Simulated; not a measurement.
Reference: BaSnO$_{3}$ (Pm-3m), PBEsol with spin-orbit coupling, rigid bands (plane waves, PAW); axes and stresses refer to this cell.

```
BaSnO3
1.0
    4.12190     0.00000     0.00000
    0.00000     4.12190     0.00000
    0.00000     0.00000     4.12190
Ba Sn O
1 1 3
Cartesian
  2.06095   2.06095   2.06095
  0.00000   0.00000   0.00000
  0.00000   2.06095   0.00000
  2.06095   0.00000   0.00000
  0.00000   0.00000   2.06095
```

The Seebeck coefficient, n-type 1e19 cm⁻³ is -100 μV/K, the hole conductivity mass is 1.92 mₑ and the electron conductivity mass comes out as 0.170 mₑ.

Question: After one change the values are Seebeck coefficient, n-type 1e19 cm⁻³ -120 μV/K; hole conductivity mass 1.85 mₑ; electron conductivity mass 0.21 mₑ. What was changed between the two runs?
(A) hydrostatic pressure -2 GPa
(B) hydrostatic pressure 5 GPa
(C) hydrostatic pressure 10 GPa
(D) hydrostatic pressure 2 GPa

Answer: C, hydrostatic pressure 10 GPa

Masses are for dilute carriers at 300 K, harmonic means over directions unless an axis is named. Seebeck coefficients are for the stated density at 300 K, with one relaxation time for all states and whether or not that doping can be reached. Stresses and pressures are the targets of the relaxation.  The structure type is held under load, also where the real crystal would transform.
